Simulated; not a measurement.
# TaP, response to strain

Start from TaP (space group P-6m2, No. 187; a cell from a computed database, its experimental status unchecked; relaxed with 0.1 eV smearing).

```
CELL_PARAMETERS angstrom
      3.28277     0.00000     0.00000
     -1.64138     2.84296     0.00000
      0.00000     0.00000     3.31576
ATOMIC_POSITIONS crystal
  Ta 0.66667 0.33333 0.00000
  P  0.00000 0.00000 0.50000
```

Cartesian axes are those of the cell as printed.

Strains are applied to the cell and any free atomic positions relax.

Method: Kohn–Sham DFT with the PBEsol functional, run with PAW and 420 eV plane waves, spin-orbit coupling left out.

Notes on the quantities. energy relative to the base: free energy F; pressure: mean of the normal stresses, compression positive.

```csv
case,energy relative to the base,shortest interatomic distance,pressure,space group
base,0 meV/atom,2.518 Å,0.0 GPa,P-6m2 (No. 187)
isotropic strain −1.94 %,+39 meV/atom,2.469 Å,14.7 GPa,P-6m2 (No. 187)
uniaxial strain ε_xx = −1.40 %,(withheld),(withheld),2.9 GPa,Amm2 (No. 38)
uniaxial strain ε_zz = −1.52 %,+5.1 meV/atom,2.502 Å,4.2 GPa,P-6m2 (No. 187)
tensor shear ε_xy = −1.58 %,(withheld),2.511 Å,0.1 GPa,Pm (No. 6)
```

### Question
What belongs in the blanks?

### Answer

- uniaxial strain ε_xx = −1.40 %, energy relative to the base: +3.0 meV/atom
- uniaxial strain ε_xx = −1.40 %, shortest interatomic distance: 2.507 Å
- tensor shear ε_xy = −1.58 %, energy relative to the base: +4.5 meV/atom

Whether these cells are dynamically stable was not tested. All final runs are without spin polarisation.
